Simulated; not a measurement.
# By hand: formation energy of Sb_Sn in Sn (grey tin, Fd-3m)

This concerns the formation energy of Sb_Sn in Sn (grey tin, Fd-3m). Reaction: Sb (R-3m) + 63 Sn (grey tin) → cell A.

A: a supercell of 64 sites of Sn (grey tin, Fd-3m) with Sb on a Sn site (4 Sn at 2.90 Å); spin state with PBE: run without spin.

The program with PAW potentials; structures come from PBE+D3(BJ) relaxations, nuclei static, no net charge. The program runs with its default PAW set. Larger cells are relaxed from a start prepared with the learned potential CHGNet, on a coarser mesh till forces fall under 0.03 eV/Å, which some starts already meet. Space groups of crystals are read within 0.01 Å. Spin-orbit coupling is left out. Mesh and cell size may move defect energies by 0.1 eV or more. Cell A has symmetry P-43m within 0.02 Å and got no random move, so less symmetric positions, which may lie lower, weren't tried.

Total energies of the cells in eV, at zero smearing width. They compare only within one column; the weights balance every element.

```json
[
 {"cell": "A: Sn:Sb_Sn", "atoms": "64", "weight": "+1", "PBE+D3(BJ)": "-386028.17990"},
 {"cell": "Sb (R-3m)", "atoms": "2", "weight": "−1/2", "PBE+D3(BJ)": "-12969.90801"},
 {"cell": "Sn (grey tin)", "atoms": "64", "weight": "−63/64", "PBE+D3(BJ)": "-385568.08870"}
]
```

PBE+D3(BJ): (-386028.17990) − 1/2 × (-12969.90801) − 63/64 × (-385568.08870) = 0.361 eV.

What follows from the PBE+D3(BJ) value: With the reservoirs of the reaction as written, and without entropy terms or charged states, the share of sites that hold the defect in equilibrium is exp(−0.36 eV/k_BT) = 0.015 at 1000 K. This is a formal figure only: grey tin turns into white tin below room temperature, and at 1000 K tin is liquid.
